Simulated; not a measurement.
Step 1 of the relaxation of B on the Ga site in zinc-blende GaSb, charge 0: positions (Å) and forces (eV/Å). The numbers are results of PBE, PAW (plane waves to 420 eV), not measurements. 2×2×2 shifted k-points, no spin polarisation. The relaxation began from host sites, with small random moves. Other starts of this defect can end lower.

```
64
Lattice="12.4252 0.0000 0.0000 0.0000 0.0000 -12.4252 0.0000 12.4252 0.0000" Properties=species:S:1:pos:R:3:forces:R:3 pbc="T T T"
B     -0.0566    -0.0188    -0.0066    0.1199   -0.0536    0.1103
Ga    -0.0085     3.1060    -3.1033   -0.0414   -0.0860    0.0541
Ga     3.1096     3.1074    -0.0083   -0.0692   -0.0475    0.1153
Ga     3.1115     0.0030    -3.1130   -0.1489   -0.0353    0.1654
Sb     1.5577     4.6604    -1.5608   -0.0718   -0.0626    0.0635
Sb     1.5501     1.5605    -4.6636   -0.0059   -0.0489    0.0195
Sb     4.6608     1.5604    -1.5480    0.0570   -0.0672   -0.0646
Sb     4.6663     4.6605    -4.6537   -0.0626    0.0342   -0.0382
Ga     0.0051     6.2101    -0.0070   -0.0092    0.0429    0.0407
Ga    -0.0083     9.3187    -3.1098    0.0087    0.0889    0.1167
Ga     3.1034     9.3151    -0.0076   -0.0063    0.0546    0.1012
Ga     3.1060     6.2081    -3.0985    0.0473    0.0669   -0.0586
Sb     1.5170    10.8835    -1.5067   -0.7631    0.8809    0.5299
Sb     1.5533     7.7725    -4.6535   -0.0093   -0.0852    0.0020
Sb     4.6682     7.7679    -1.5535   -0.0917   -0.0158   -0.0288
Sb     4.6679    10.8716    -4.6626   -0.1162   -0.0541    0.0332
Ga    -0.0058     0.0017    -6.2193    0.0587   -0.0035    0.0648
Ga    -0.0020     3.1037    -9.3105   -0.0218    0.0096   -0.0393
Ga     3.1061     3.1148    -6.2098    0.0156   -0.0197   -0.0048
Ga     3.0997     0.0021    -9.3246    0.1624   -0.1846    0.2110
Sb     1.5481     4.6613    -7.7586    0.0939    0.0126   -0.0869
Sb     1.5844     1.5437   -10.8217   -1.0840   -0.5473   -1.1970
Sb     4.6602     1.5616    -7.7688   -0.0145   -0.0471    0.0300
Sb     4.6616     4.6679   -10.8743   -0.0286   -0.0602   -0.0131
Ga     0.0023     6.2045    -6.2158   -0.0029    0.1074    0.0338
Ga    -0.0045     9.3263    -9.3163    0.2351   -0.1594    0.0998
Ga     3.0991     9.3156    -6.2084    0.0642    0.0097   -0.0205
Ga     3.1130     6.2149    -9.3245   -0.0746   -0.0399    0.0621
Sb     1.5506    10.8685    -7.7579    0.0223    0.0391   -0.0393
Sb     1.5602     7.7658   -10.8664   -0.0717    0.0000   -0.0358
Sb     4.6538     7.7657    -7.7728    0.0783   -0.0024    0.0822
Sb     4.6575    10.8692   -10.8638   -0.0018   -0.0119   -0.0566
Ga     6.2165    -0.0066     0.0046   -0.0739    0.0446    0.0185
Ga     6.2126     3.1116    -3.1136    0.0124   -0.0139    0.1241
Ga     9.3110     3.1054     0.0041   -0.0249    0.0155    0.0713
Ga     9.3264     0.0012    -3.1112   -0.2149   -0.1523   -0.0430
Sb     7.7689     4.6599    -1.5447   -0.0512    0.0190   -0.0871
Sb     7.7587     1.5562    -4.6547    0.0486   -0.0229   -0.0326
Sb    10.8139     1.5388    -1.5557    1.2155   -0.6667    0.8785
Sb    10.8672     4.6644    -4.6652   -0.0054   -0.0798    0.0055
Ga     6.2104     6.2186     0.0064    0.0453   -0.0145   -0.0198
Ga     6.2069     9.3146    -3.1117    0.0757    0.0407    0.0456
Ga     9.3149     9.3202    -0.0080    0.0791    0.0181    0.0601
Ga     9.3241     6.2060    -3.1095   -0.0449    0.0142    0.0550
Sb     7.7622    10.8710    -1.5450    0.0211    0.0162   -0.1316
Sb     7.7702     7.7650    -4.6517   -0.0210   -0.0303   -0.0487
Sb    10.8643     7.7627    -1.5565    0.0455   -0.0030   -0.0016
Sb    10.8678    10.8796    -4.6620    0.0542   -0.0398    0.0042
Ga     6.2102    -0.0069    -6.2073    0.0186    0.0947   -0.0678
Ga     6.2127     3.1110    -9.3266   -0.0251    0.0107    0.0456
Ga     9.3141     3.1015    -6.2185   -0.0030    0.0116    0.0455
Ga     9.3179     0.0082    -9.3226   -0.0074   -0.0090    0.0647
Sb     7.7581     4.6581    -7.7612    0.0734    0.0044   -0.0715
Sb     7.7597     1.5594   -10.8699    0.0251   -0.0510   -0.0136
Sb    10.8732     1.5507    -7.7572   -0.0506    0.0298   -0.0748
Sb    10.8660     4.6602   -10.8787    0.0684   -0.0248    0.0531
Ga     6.2181     6.2057    -6.2112   -0.0594    0.1053    0.0033
Ga     6.2196     9.3161    -9.3238   -0.0285    0.0329    0.0586
Ga     9.3215     9.3195    -6.2040   -0.0012   -0.0246   -0.0490
Ga     9.3191     6.2199    -9.3137   -0.0500   -0.0494   -0.0445
Sb     7.7675    10.8714    -7.7570    0.0062   -0.0108   -0.0606
Sb     7.7656     7.7718   -10.8788    0.0328   -0.0426    0.0509
Sb    10.8762     7.7668    -7.7737   -0.0256    0.0092    0.1097
Sb    10.8729    10.8366   -10.8237    0.5969    1.0538   -1.1995
```

The cell's energy here lies 1.21 eV above the relaxed end, reached after 5 steps.
